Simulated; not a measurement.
## Effect of biaxial strain −1.67 %, plane normal [111], relaxed out of plane on Mg2Sn

Start from Mg2Sn (space group Fm-3m, No. 225; a = 6.818 Å; relaxed with 0.1 eV smearing). Axes: x, y, z lie along the cube axes.

Perturbation: biaxial strain −1.67 %, plane normal [111], relaxed out of plane (Cartesian); in-plane vectors clamped, the third vector and the atoms free.

Method: PBE/PAW, no spin-orbit coupling. Settings: 15×15×15 k-points, 0.1 eV Fermi–Dirac smearing.

The volume per atom drops by 0.65 Å³ (26.41 Å³ → 25.76 Å³) and the space group becomes R-3m (No. 166) (base: Fm-3m (No. 225)). The shortest interatomic distance falls by 3.5 pm to 291.7 pm and the energy grows by 4.3 meV/atom. The pressure (mean of the normal stresses, compression positive) goes from zero to 1.1 GPa and the band gap remains zero. The out-of-plane strain amounts to +0.89 % and the ratio −ε⊥/ε∥ amounts to 0.53. The mean in-plane stress (compression positive) is +1.6 GPa.

Final structure (turned so that z lies along the plane normal):

```xyz
3
Lattice="4.7403 0.0000 0.0000 2.3701 4.1052 0.0000 2.3701 -1.3684 3.9711" Properties=species:S:1:pos:R:3 pbc="T T T"
Mg     4.7403     0.0000     2.9607
Mg     4.7403     2.7368     1.0104
Sn     0.0000     0.0000     0.0000
```

Cost of the whole job for the changed cell (relaxation, final SCF and bands): about 3 core-minutes (a rough figure).

Stability against distortions was not tested.
